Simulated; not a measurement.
Start of a relaxation of cubic perovskite SrTiO3, (001) cell, strained to SrHfO3 +3.0% (untilted and non-polar, as the cell's symmetry holds it, where a distortion can lie lower; held in plane at the lattice of SrHfO3 strained by +3 %):

```
CELL_PARAMETERS angstrom
      4.27489     0.00000     0.00000
      0.00000     4.27489     0.00000
      0.00000     0.00000     3.72237
ATOMIC_POSITIONS crystal
  Sr 0.00000 0.00000 0.00000
  O  0.50000 0.50000 0.00000
  Ti 0.50000 0.50000 0.50000
  O  0.50000 0.00000 0.50000
  O  0.00000 0.50000 0.50000
```

Level of theory: PBE (plane waves to 420 eV, PAW). No spin–orbit coupling; the runs are not spin-polarised. Its k-point mesh 7×7×8, Fermi–Dirac width 0.01 eV.

Held fixed: cell quantities a, b, angles; free forces relaxed under 0.01 eV/Å.

Task: What does it relax into, and how much energy is released?

Result: The energy falls by 0.020 eV, and the end has space group P4/mmm, which the start had and the run cannot lower.

```
CELL_PARAMETERS angstrom
      4.27489     0.00000     0.00000
      0.00000     4.27489     0.00000
      0.00000     0.00000     3.78047
ATOMIC_POSITIONS crystal
  Sr 0.00000 0.00000 0.00000
  O  0.50000 0.50000 0.00000
  Ti 0.50000 0.50000 0.50000
  O  0.50000 0.00000 0.50000
  O  0.00000 0.50000 0.50000
```
